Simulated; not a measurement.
Input and output of a self-consistent single point for a (110) slab of Co (cut from double-hcp Co, stacked ABAC, space group no. 194, not the ordinary hcp phase; 20 atoms in the cell).

Method of the run: PBE, PAW files (plane waves).

```
CELL_PARAMETERS angstrom
      4.35573     0.00000     0.00000
      0.00000     8.23301     0.00000
      0.00000     0.00000    16.94110
ATOMIC_POSITIONS crystal
  Co 0.25000 0.00000 0.35417
  Co 0.25000 0.50000 0.35417
  Co 0.58333 0.75000 0.35417
  Co 0.91667 0.25000 0.35417
  Co 0.75000 0.00000 0.42708
  Co 0.75000 0.50000 0.42708
  Co 0.08333 0.75000 0.42708
  Co 0.41667 0.25000 0.42708
  Co 0.25000 0.00000 0.50000
  Co 0.25000 0.50000 0.50000
  Co 0.58333 0.75000 0.50000
  Co 0.91667 0.25000 0.50000
  Co 0.75000 0.00000 0.57291
  Co 0.75000 0.50000 0.57291
  Co 0.08333 0.75000 0.57291
  Co 0.41667 0.25000 0.57291
  Co 0.25000 0.00000 0.64583
  Co 0.25000 0.50000 0.64583
  Co 0.58333 0.75000 0.64583
  Co 0.91667 0.25000 0.64583
```
Moments meant for the start (each program seeds them in its own way; μB, in the order of the atoms Co Co Co Co Co Co Co Co Co Co Co Co Co Co Co Co Co Co Co Co): 3.0 3.0 3.0 3.0 3.0 3.0 3.0 3.0 3.0 3.0 3.0 3.0 3.0 3.0 3.0 3.0 3.0 3.0 3.0 3.0.

Reference input (self-consistent single point, DFT, PBE, plane waves, PAW files): kpoints.mp_grid.grid = 5 3 1; hamiltonian.xc = pbe; hamiltonian.pseudopotentials = {kind: paw} (the program's default PAW files); magnetization.spin_polarized = true; scf.occupations.method = fermi_dirac; scf.occupations.width = 0.05 eV; efield.axis = 3; efield.dipole_correction = true. This run's input differs from it in these lines:

Input:
```diff
@@ -38,3 +38,3 @@
 scf:
-  occupations: { method: fermi_dirac, width: 0.05 eV }
+  occupations: { method: fermi_dirac, width: 0.2 eV }
 output:
```

Log, with long lists cut:

```
SCF iter   1: F=—  HF=-102508.310572 eV  |F-HF|=—  |Δ(HF+E_count)|=         —  Δρ=7.48e-2 (↑7.48e-2 ↓5.76e-2)  dr2=3.77e1  dr2_m=2.28e1  M=39.716 μB ∫|m|=40.973 μB  β_m=0.89  ethr=3.10e-3  p=0.000 e·Å  D=4.25e-9 V/Å  ΔV_dip=-0.00 eV  [...]
Mixer restart at iter 1: flushing history
all-band conjugate gradients solve this SCF's bands
efield: sawtooth ramp at fractional position 0.9500 (placed from the atoms, in the widest stretch of the axis that holds none …
   [... lines left out ...]
WARN: efield: at this solve's end the planar-averaged density reaches 3.98e-5 e/Å³ inside the ramp window [0.8910, 0.1090] (bound 1e-5 e/Å³) …
SCF 1 converged in 14 iterations: F = -102513.043691 eV  dr2 = 1.40e-8
Magnetization: 35.2250 μB (187.6125 up, 152.3875 down)
Absolute magnetization: 37.9666 μB (∫|ρ↑−ρ↓|, with the PAW one-centre terms)
Spin contamination: 0.6721 ħ² per cell (⟨S²⟩ above its minimum at these occupations)
Per-site moments (μB) at R_I (Å): [(1.9208555017685112, 1.0190827646587506), (1.9208555017685132, 1.0190827646587506), (1.9450674809466941, 1.0190827646587506), (1.9450674809466921, 1.0190827646587506), (1.7086774843867893, 1.0191177056775), [...]
Free energy (F): -102513.043691 eV
Internal energy: -102509.248838 eV  (E = F + TS)
E sigma→0 (E₀):  -102511.146265 eV
Entropy (-TS):   -3.794852 eV (-189.743 meV/atom)
Fermi energy:    4.054606 eV
Dipole field:    D = 0.000004 V/Å  (p = 0.000013 e·Å, saw-weighted, corrected)
   [... lines left out ...]
Levels:          The Fermi level and band energies are counted from a zero that moves with the ramp; work functions are not
   [... lines left out ...]
  atom  14  Co    -0.00000000     0.00000000     0.48510730
  atom  15  Co     0.12782060    -0.00000000     0.59359387
  atom  16  Co    -0.12782060     0.00000000     0.59359387
  atom  17  Co     0.00000000    -0.00000000    -0.84243947
  atom  18  Co    -0.00000000     0.00000000    -0.84243947
  atom  19  Co    -0.11703225     0.00000000    -0.56173866
  atom  20  Co     0.11703225    -0.00000000    -0.56173866
```

The run converged in 14 iterations. 

The starting cell comes from a database of computed structures (which also holds hypothetical and non-ambient phases and stackings), without a prior relaxation at this level. The slab is cut from that crystal, and its faces are unrelaxed. Its lattice was rescaled in the plane by a random factor within 2.5 % of one. The magnetic order is the one reached from the typed start; others were not searched systematically.

These are the values that this program gave, and no reference: magnetic slabs can end in a higher state.

Cost on one core of a shared machine: roughly 3 min.
